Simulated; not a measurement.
The reference is K in the bcc (W type) structure (space group Im-3m, No. 229; a = 5.288 Å; relaxed with 0.1 eV smearing). Axes: x, y, z lie along the cube axes.

Calculations: PBE, no SOC.

It is then changed as follows: uniaxial strain ε_zz = −3.00 %, all other strain components held at zero, atoms relaxed at fixed cell.

### Question
Estimate the effect on the stress.

### Answer
The stress (xx, yy, zz, yz, xz, xy; compression positive) amounts to (0.1, 0.1, 0.1, 0.0, 0.0, 0.0) GPa.

### Question
What does the calculation give for the energy relative to the base after the change?

### Answer
The energy increases by 0.9 meV/atom.

No phonon test of stability was made.
